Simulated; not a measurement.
Functionals compared on the 1x1 (001) surface of C54 TiSi2 (cut with top plane 2 Si + Ti), in the program (plane waves, PAW). The structure was relaxed with PBE; the other rows are single points on it. Cutoff 420 eV (500 eV for r2SCAN).

Host crystal: C54 TiSi2, a metal or without a clear band gap (PBE).

Slab: 12 atoms, 6.4 Å thick at the start (thin: gaps and levels are the slab's own); k 8x8x1, smearing 0.1 eV, dipole-corrected; 6 atoms held, the rest relaxed; symmetry of the start imposed; no spin, no spin-orbit, no U. These notes are the PBE run's.

```json
[
 {"functional": "PBE", "work function of the top face (eV)": "3.71", "rough cost of the single point": "–"},
 {"functional": "RPBE", "work function of the top face (eV)": "3.58", "rough cost of the single point": "very roughly 40 core-seconds"},
 {"functional": "r2SCAN", "work function of the top face (eV)": "[?]", "rough cost of the single point": "very roughly 100 core-seconds"}
]
```

### Question
Some entries are withheld; supply them.

### Answer

- r2SCAN, work function of the top face (eV): 3.69

The program is a quantum-chemistry and plane-wave code.
